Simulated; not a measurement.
# What pressure 9 GPa does to La2O3

Start from La$_{2}$O$_{3}$ (space group P-3m1, No. 164; a = 3.940 Å, c = 6.188 Å).

Now apply this change: a hydrostatic pressure of 9 GPa.

Calculations: plane-wave PAW DFT at the PBE level (unnamed code 420 eV), no spin-orbit coupling, earlier PAW set. Settings: 10×10×6 k-points, 0.05 eV Fermi–Dirac smearing.

| quantity | base | changed | shift |
|---|---|---|---|
| volume per atom | 16.64 Å³ | 15.48 Å³ | -1.16 Å³ |
| lattice parameter a | 7.446 bohr | 7.352 bohr | -0.094 bohr |
| c/a ratio | 1.570 | 1.517 | -0.053 |
| shortest interatomic distance | 4.479 bohr | 4.417 bohr | -0.0615 bohr |
| enthalpy H = E + PV relative to the base's energy | – | +0.90 eV/atom | – |
| band gap | 3.83 eV | 3.87 eV | +0.04 eV |
| gap character | indirect, L → M | indirect, L → K | – |
| smallest direct gap | 3.97 eV | 3.96 eV | -0.003 eV |
| width of the top valence band | 0.36 eV | 0.45 eV | +0.083 eV |
| electron mass (principal values) | – | 1.3, 1.5, 1.5 mₑ (at K) | – |

Cost of the whole job for the changed cell (relaxation, final SCF and bands): around 3 core-minutes (rough).

Load acts through the strain it causes; cell and atoms are relaxed under it. Effective masses come from finite differences of ±0.01 Å⁻¹. No phonon test of stability was made. No other phases were tried under pressure.
